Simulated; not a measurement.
Take ZrB2 (space group P6/mmm, No. 191; a = 3.171 Å, c = 3.542 Å; relaxed with 0.1 eV smearing) as the base. Axes: x lies along a and z along c of the hexagonal cell.

Computed with PBE, no spin-orbit coupling.

Modification: uniaxial strain ε_xx = +0.50 %, all other strain components held at zero; the atoms relax in the strained cell.

Q: How does this affect the energy relative to the base?

A: The energy increases by 0.4 meV/atom.

Q: What does the calculation give for the stress after the change?

A: The stress (xx, yy, zz, yz, xz, xy; compression positive) comes out as (-2.8, -0.3, -0.6, 0.0, 0.0, 0.0) GPa.

Stability against distortions was not tested. All final runs are without spin polarisation.
